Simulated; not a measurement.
A 30-atom cell of Cu vacancy + Cu vacancy in fcc Cu, charge 0, off equilibrium (a step of a relaxation). The numbers are results of PBE, PAW (plane waves to 420 eV), not measurements. 6×6×6 shifted k-points, no spin polarisation. The relaxation began from host sites. No random moves were made, so the site's symmetry is held.

```
30
Lattice="7.260 0.000 0.000 0.000 7.260 0.000 0.000 0.000 7.260" Properties=species:S:1:pos:R:3 pbc="T T T"
Cu     1.815     0.000     1.815
Cu     1.815     1.815     0.000
Cu     0.000     0.000     3.630
Cu     0.000     1.815     5.445
Cu     1.815     0.000     5.445
Cu     1.815     1.815     3.630
Cu     0.000     3.630     0.000
Cu     0.000     5.445     1.815
Cu     1.815     3.630     1.815
Cu     1.815     5.445     0.000
Cu     0.000     3.630     3.630
Cu     0.000     5.445     5.445
Cu     1.815     3.630     5.445
Cu     1.815     5.445     3.630
Cu     3.630     0.000     0.000
Cu     3.630     1.815     1.815
Cu     5.445     0.000     1.815
Cu     5.445     1.815     0.000
Cu     3.630     0.000     3.630
Cu     3.630     1.815     5.445
Cu     5.445     0.000     5.445
Cu     5.445     1.815     3.630
Cu     3.630     3.630     0.000
Cu     3.630     5.445     1.815
Cu     5.445     3.630     1.815
Cu     5.445     5.445     0.000
Cu     3.630     3.630     3.630
Cu     3.630     5.445     5.445
Cu     5.445     3.630     5.445
Cu     5.445     5.445     3.630
```

Which atoms (counted from 1) feel the largest forces, and how much energy is released by the end of this relaxation?


```csv
atom,Fx,Fy,Fz,size (eV/Å)
Cu11,0.00,-0.15,-0.15,0.21
Cu12,0.00,0.15,0.15,0.21
Cu6,-0.14,-0.03,-0.13,0.19
Cu5,-0.14,0.03,0.13,0.19
Cu9,-0.14,-0.13,-0.03,0.19
Cu10,-0.14,0.13,0.03,0.19
Cu21,0.14,0.03,0.13,0.19
Cu22,0.14,-0.03,-0.13,0.19
Cu25,0.14,-0.13,-0.03,0.19
Cu26,0.14,0.13,0.03,0.19
Cu18,0.15,-0.07,0.07,0.18
Cu17,0.15,0.07,-0.07,0.18
Cu1,-0.15,0.07,-0.07,0.18
Cu2,-0.15,-0.07,0.07,0.18
```
Relaxation lowers the energy by 0.054 eV.
